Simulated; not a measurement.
Consider this model of amorphous Si$_{30}$B$_{6}$O$_{69}$.

```
CELL_PARAMETERS angstrom
     11.53623     0.00000     0.00000
      0.00000    11.53623     0.00000
      0.00000     0.00000    11.53623
ATOMIC_POSITIONS crystal
  Si 0.86834 0.36759 0.55323
  Si 0.49788 0.18381 0.22302
  Si 0.52846 0.72558 0.37359
  Si 0.66787 0.50543 0.09658
  Si 0.01761 0.69822 0.00316
  Si 0.08898 0.29196 0.11246
  Si 0.77750 0.61248 0.61554
  Si 0.71478 0.31447 0.23624
  Si 0.29368 0.02218 0.86944
  Si 0.73778 0.08533 0.95020
  Si 0.54958 0.93696 0.81668
  Si 0.86068 0.56470 0.84306
  Si 0.34252 0.82305 0.50868
  Si 0.63548 0.27688 0.63287
  Si 0.48099 0.04900 0.59335
  Si 0.94809 0.27559 0.31603
  Si 0.04753 0.06879 0.24351
  Si 0.36870 0.61205 0.90777
  Si 0.07625 0.86705 0.81520
  Si 0.70970 0.35085 0.87857
  Si 0.43666 0.53187 0.24088
  Si 0.24803 0.89860 0.25521
  Si 0.20009 0.66423 0.68840
  Si 0.12140 0.39329 0.68150
  Si 0.62004 0.67225 0.81533
  Si 0.81221 0.72093 0.17026
  Si 0.60010 0.98521 0.34745
  Si 0.79569 0.98379 0.18840
  Si 0.97850 0.30963 0.87061
  Si 0.52999 0.35544 0.40865
  B  0.75803 0.68420 0.40308
  B  0.32976 0.08181 0.10679
  B  0.24731 0.72646 0.06784
  B  0.94146 0.06637 0.82040
  B  0.28761 0.19112 0.67960
  B  0.28376 0.44875 0.06906
  O  0.35182 0.71007 0.01196
  O  0.55295 0.03661 0.46722
  O  0.66341 0.35877 0.35947
  O  0.41831 0.95767 0.86361
  O  0.44621 0.66847 0.27256
  O  0.27921 0.07001 0.00073
  O  0.80573 0.70308 0.51160
  O  0.20256 0.36085 0.06827
  O  0.82702 0.70015 0.30917
  O  0.09463 0.75234 0.73245
  O  0.93363 0.00841 0.18860
  O  0.23062 0.79455 0.16189
  O  0.91387 0.35884 0.42106
  O  0.02918 0.35086 0.22661
  O  0.00678 0.98243 0.76521
  O  0.10995 0.15441 0.14568
  O  0.39227 0.18229 0.12914
  O  0.29555 0.84478 0.37494
  O  0.96660 0.58781 0.92836
  O  0.99183 0.36868 0.62393
  O  0.64129 0.35140 0.75780
  O  0.73829 0.06430 0.08782
  O  0.31654 0.49509 0.17532
  O  0.71668 0.63693 0.10758
  O  0.26477 0.13142 0.78301
  O  0.45300 0.46612 0.36559
  O  0.94290 0.70215 0.12091
  O  0.54986 0.35423 0.54768
  O  0.85179 0.40796 0.85157
  O  0.85399 0.03087 0.89090
  O  0.60796 0.25425 0.16598
  O  0.73886 0.62287 0.88183
  O  0.21941 0.29337 0.65460
  O  0.54749 0.95039 0.67929
  O  0.08470 0.38497 0.82051
  O  0.20194 0.91616 0.85216
  O  0.29302 0.64612 0.79401
  O  0.96314 0.18558 0.80514
  O  0.88335 0.60971 0.71272
  O  0.36785 0.94700 0.56615
  O  0.37266 0.15489 0.60723
  O  0.15823 0.52970 0.65472
  O  0.62594 0.03095 0.88932
  O  0.32367 0.99914 0.19216
  O  0.58071 0.15256 0.65021
  O  0.50462 0.60674 0.86481
  O  0.73971 0.00215 0.31801
  O  0.15251 0.66553 0.02467
  O  0.45928 0.74159 0.49418
  O  0.77513 0.26753 0.59270
  O  0.65461 0.43931 0.97048
  O  0.77101 0.85184 0.14418
  O  0.82768 0.23277 0.25331
  O  0.53721 0.05159 0.24099
  O  0.76225 0.42677 0.16550
  O  0.74103 0.22622 0.92965
  O  0.46484 0.24442 0.34720
  O  0.99063 0.29554 0.00850
  O  0.01461 0.15554 0.35186
  O  0.25435 0.73466 0.57885
  O  0.60451 0.80838 0.84445
  O  0.32932 0.48684 0.96471
  O  0.64479 0.64624 0.39349
  O  0.00611 0.81863 0.92999
  O  0.57382 0.84903 0.32632
  O  0.53920 0.49806 0.15020
  O  0.12642 0.96279 0.28721
  O  0.65345 0.64183 0.67960
  O  0.78749 0.48343 0.56173
```

Methods: PBE, scalar-relativistic without spin-orbit coupling; r2SCAN, scalar-relativistic without spin-orbit coupling; HSE06, scalar-relativistic without spin-orbit coupling. Neutral PBE cell, which sets geometry, pressure and energy: sampling: a 2×2×2 Γ-centred mesh; Fermi-Dirac width 0.02 eV; no spin polarisation. Exact exchange is cut at the faces of this 12 Å cell, which leaves hybrid gaps a finite-size error.

Preparation: random packing, a CHGNet melt and quench, and a DFT relaxation. O atoms were pushed apart under 1.9 Å during the dynamics, to hinder bonds among them. The hot cell started wider than the set density and was brought back towards it in steps. It is the lowest in DFT energy of 4 quenches. It is a model cell: composition and starting density were chosen by hand, and all elements were melted together. No dispersion term was used. Its density started from a set value of 2.25 and ended at 2.18 g/cm³. Cooling (nominally 180 K/ps over its main leg) ran many orders faster than in experiment, which tends to leave more defects and strain. Values belong to this one cell and scatter from quench to quench. The volume was free in the relaxation, at fixed shape.

### Question
Give the pressure, the energy against reference phases and the spacing of the highest filled and lowest empty levels.

### Answer

- Pressure on a 2×2×2 Γ-centred mesh: 0.03 GPa
- Largest force and stress component on that mesh (the relaxation ran on the zone centre alone): 0.02 eV/Å and 1.3 GPa
- Energy relative to alpha cristobalite + B2O3 (P3_121) (lowest mix at this level among the phases computed, not always the ambient ones): 0.103 eV/atom
- Level gap on a 2×2×2 Γ-centred mesh (PBE): 4.08 eV
- Level gap at the zone centre (PBE): 4.08 eV
- Level gap at the zone centre (r2SCAN): 4.73 eV
- Level gap at the zone centre (HSE06): 5.86 eV
- Distance between the nearest levels spread over more than a fifth of the atoms or a third of the atoms of their main element (six at least) (PBE, zone centre): 5.29 eV

### Question
At PBE and the zone centre, how localised are the states just below and above the Fermi level (participation number: the atoms over which a state spreads)?

### Answer
The highest filled state is spread over 5.3 atoms' worth, largest on O76, with weights by element (charge in smoothed Voronoi cells) O 0.94, Si 0.05, B 0.01. The lowest empty state is spread over 40.7 atoms' worth, largest on O65, with weights by element (charge in smoothed Voronoi cells) O 0.66, Si 0.31, B 0.03.

At PBE the levels at the filled edge of the gap are localised (band-tail or defect states), and the nearest spread-out levels lie 5.3 eV apart at the zone centre.

Cut-offs for bonds: Si-Si 2.60 Å, Si-B 2.28 Å, Si-O 2.00 Å, B-B 1.97 Å, B-O 1.64 Å, O-O 1.58 Å. Two cations that share two anions don't count as bonded, nor two that share one unless they lie closer than Si-Si 2.38 Å, Si-B 2.09 Å, B-B 1.80 Å.
